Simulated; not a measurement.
The reference is Lu in the hcp (Mg type) structure (space group P6_3/mmc, No. 194; a = 3.507 Å, c = 5.462 Å).

Levels (PAW): PBE (420 eV, spin-orbit coupling left out); r2SCAN (500 eV, scalar-relativistic without spin-orbit coupling).

The geometry is relaxed with PBE.

| Property | Result |
|---|---|
| PBE pressure | 0.0 GPa |

With r2SCAN at the same geometry, the pressure goes from zero to -0.2 GPa.

Single points use the geometry relaxed with PBE. Their cutoffs differ, which shifts pressures a little. Stability against distortions was not tested.
